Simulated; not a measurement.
Structure of amorphous Si32La4O82 on silicon (001) (periodic cell): Atoms 1 to 64 are the crystal's; the lateral cell is the crystal's, and c was relaxed.

```
La2O41Si48
1.0
   10.94000     0.00000     0.00000
    0.00000    10.94000     0.00000
    0.00000     0.00000    26.28862
Si La O
96 4 82
Direct
  0.14072   0.13353   0.02849
  0.43917   0.41302   0.99728
  0.16347   0.57853   0.01385
  0.42225   0.86608   0.00470
  0.60171   0.09597   0.01196
  0.94180   0.39334   0.00928
  0.60931   0.56252   0.99360
  0.86239   0.92827   0.98952
  0.00642   0.25128   0.07167
  0.25223   0.00361   0.07915
  0.00035   0.75945   0.06063
  0.29454   0.46860   0.06190
  0.50481   0.25597   0.05344
  0.75780   0.00438   0.06103
  0.53079   0.71380   0.04997
  0.76047   0.48237   0.04894
  0.15692   0.36517   0.11593
  0.39851   0.13444   0.11518
  0.11026   0.88010   0.12082
  0.39146   0.62311   0.10895
  0.63974   0.36641   0.10766
  0.87664   0.12195   0.11835
  0.64060   0.85501   0.10613
  0.88056   0.61458   0.10358
  0.99576   0.00018   0.17377
  0.27420   0.24513   0.17038
  0.01482   0.49967   0.15590
  0.26015   0.74808   0.15988
  0.52261   0.99014   0.16109
  0.75142   0.24674   0.16690
  0.51639   0.49682   0.16221
  0.76289   0.73741   0.16193
  0.14016   0.12111   0.21636
  0.40325   0.36810   0.22026
  0.14589   0.61133   0.20965
  0.38656   0.87312   0.21265
  0.64845   0.10588   0.22115
  0.88308   0.38514   0.20822
  0.63476   0.62302   0.21667
  0.87815   0.85799   0.22074
  0.01009   0.25923   0.25451
  0.26167   0.99343   0.26714
  0.01855   0.72683   0.26185
  0.26684   0.49459   0.26660
  0.52131   0.22946   0.27361
  0.77570   0.98127   0.28357
  0.50779   0.75157   0.26897
  0.75488   0.49066   0.26770
  0.14786   0.35187   0.31221
  0.38685   0.10828   0.32391
  0.13716   0.85633   0.31205
  0.37208   0.63187   0.31941
  0.62312   0.37641   0.32383
  0.87492   0.17235   0.31019
  0.62247   0.87139   0.33054
  0.90146   0.59737   0.31520
  0.97553   0.96954   0.34769
  0.29208   0.26635   0.36468
  0.01662   0.45974   0.36335
  0.25886   0.75940   0.37439
  0.46834   0.96623   0.38379
  0.79670   0.29444   0.41781
  0.50462   0.51740   0.37139
  0.71202   0.72447   0.38327
  0.26623   0.65091   0.53739
  0.91425   0.03815   0.73479
  0.89265   0.51053   0.80987
  0.14298   0.65445   0.83461
  0.10890   0.27069   0.93074
  0.91538   0.06357   0.45206
  0.36931   0.35918   0.90688
  0.91775   0.87463   0.57225
  0.78314   0.26630   0.78863
  0.97220   0.05366   0.89859
  0.70750   0.46819   0.50714
  0.71086   0.04024   0.91465
  0.33356   0.02762   0.77321
  0.39695   0.55808   0.86010
  0.05593   0.64140   0.61168
  0.84502   0.43472   0.61847
  0.36705   0.02747   0.59764
  0.64851   0.62917   0.79961
  0.45000   0.84795   0.69309
  0.00887   0.45829   0.46739
  0.21794   0.25244   0.47564
  0.11229   0.06122   0.55324
  0.52797   0.99399   0.50455
  0.58076   0.09191   0.81856
  0.00846   0.20798   0.64372
  0.74488   0.84687   0.49214
  0.43002   0.43622   0.48675
  0.10038   0.91256   0.81177
  0.75516   0.47922   0.72099
  0.27973   0.72500   0.92668
  0.68108   0.88566   0.74690
  0.31220   0.62751   0.64666
  0.78094   0.16437   0.54785
  0.16418   0.90983   0.68099
  0.05727   0.74336   0.44958
  0.32678   0.28594   0.67743
  0.97505   0.08504   0.68020
  0.60259   0.02054   0.87195
  0.96339   0.94418   0.41226
  0.77135   0.58387   0.83090
  0.03788   0.93462   0.53984
  0.59754   0.85012   0.69664
  0.26848   0.09422   0.72519
  0.64719   0.56589   0.74270
  0.20667   0.36616   0.90770
  0.75662   0.91351   0.94340
  0.40788   0.97488   0.54294
  0.13249   0.71244   0.03798
  0.40224   0.16080   0.61747
  0.13047   0.60308   0.56098
  0.73312   0.33591   0.73729
  0.77568   0.40184   0.56625
  0.03735   0.97000   0.75820
  0.16125   0.66564   0.65736
  0.88870   0.29693   0.63922
  0.34913   0.30992   0.49277
  0.39215   0.92790   0.64571
  0.55877   0.42148   0.51722
  0.43582   0.10941   0.80319
  0.12833   0.27390   0.66327
  0.10509   0.34829   0.48549
  0.81938   0.14783   0.41568
  0.95860   0.53200   0.62024
  0.26797   0.57866   0.82212
  0.50436   0.98858   0.99145
  0.83489   0.97930   0.59531
  0.84698   0.78344   0.53156
  0.45045   0.47027   0.42713
  0.38769   0.90038   0.74575
  0.22461   0.75468   0.49822
  0.11265   0.76888   0.79367
  0.21108   0.01254   0.59924
  0.63082   0.01151   0.77071
  0.74838   0.48843   0.65985
  0.81884   0.92432   0.72681
  0.92564   0.80099   0.00743
  0.16166   0.73677   0.88662
  0.99104   0.78005   0.61335
  0.97884   0.32362   0.95387
  0.85082   0.68552   0.36368
  0.38484   0.71512   0.68782
  0.22254   0.20741   0.41732
  0.06543   0.16659   0.88885
  0.59864   0.10959   0.52834
  0.02250   0.15572   0.58483
  0.86735   0.14979   0.76931
  0.02867   0.51634   0.00397
  0.62067   0.60851   0.38985
  0.39855   0.68647   0.89335
  0.65964   0.21941   0.81772
  0.99541   0.11848   0.34696
  0.80003   0.98467   0.48315
  0.66884   0.13998   0.95718
  0.60658   0.86469   0.51318
  0.97287   0.00842   0.95854
  0.18551   0.19130   0.97455
  0.86918   0.36233   0.82085
  0.23859   0.61069   0.96165
  0.75279   0.76708   0.44122
  0.83182   0.09064   0.88330
  0.52178   0.58544   0.82456
  0.07875   0.53299   0.41463
  0.01289   0.94332   0.85903
  0.92779   0.37712   0.40971
  0.67115   0.77671   0.78864
  0.33217   0.89572   0.05218
  0.02094   0.56422   0.83197
  0.88667   0.52270   0.74662
  0.69501   0.33300   0.37739
  0.33717   0.48659   0.65631
  0.32300   0.84718   0.95666
  0.19483   0.13013   0.51201
  0.23394   0.97769   0.81492
  0.50081   0.01123   0.44358
  0.34236   0.54071   0.51244
  0.75853   0.32650   0.47673
  0.36261   0.86303   0.39418
  0.33985   0.68775   0.59059
```

These are PBE, scalar-relativistic without spin-orbit coupling (plane waves to 420 eV, PAW) values and carry that method's errors.

The film was packed at random, melted and quenched on the CHGNet potential while the crystal's atoms were held, annealed with the faces free, and all was then relaxed with DFT. O atoms were pushed apart under 1.9 Å during the dynamics, to hinder bonds among them. The hot cell started wider than the set density and was brought back towards it in steps. It is the lowest in DFT energy of 8 quenches. It is a model cell: composition and starting density were chosen by hand. No dispersion term was used.

Neighbours within Si-Si 2.60 Å, Si-La 3.20 Å, Si-O 2.04 Å, La-La 3.96 Å, La-O 3.00 Å, O-O 1.58 Å count as bonded. Two cations that share two anions don't count as bonded, nor two that share one unless they lie closer than Si-Si 2.38 Å, Si-La 3.11 Å, La-La 3.85 Å.

Q: Which bonds join crystal and film, and how many per nm² of interface (two interfaces a cell)?

A: Si-O: 37 (15.5 per nm²), Si-Si: 1 (0.4 per nm²), Si-La: 1 (0.4 per nm²).

Q: Give the coordination and bond lengths of the film's atoms.

A: 
| Quantity | Value |
|---|---|
| Mean coordination of Si by anions | 3.78 (1 with 1, 4 with 3, 27 with 4); 3 close contacts or bonds to cations besides |
| Mean coordination of La by anions | 5.25 (1 with 3, 1 with 4, 1 with 6, 1 with 8); 1 close contacts or bonds to cations besides |
| Mean coordination of O | 2.18 (67 with 2, 15 with 3) |
| Mean Si-O bond | 1.656 Å (spread 0.053 Å) |
| Mean La-O bond | 2.554 Å (spread 0.233 Å, 21 counted) |
| Mean Si-Si bond | 2.533 Å (spread 0.022 Å) |
| Bond angle at Si | mean 108.5°, spread 6.5° |
| Bond angle at La | mean 101.0°, spread 30.6° |
| Bond angle at O | mean 129.1°, spread 19.3° |

Q: How many Si atoms have 0, 1, 2, 3 and 4 or more oxygen neighbours?

A: 0: 45, 1: 8, 2: 7, 3: 8, 4: 28.
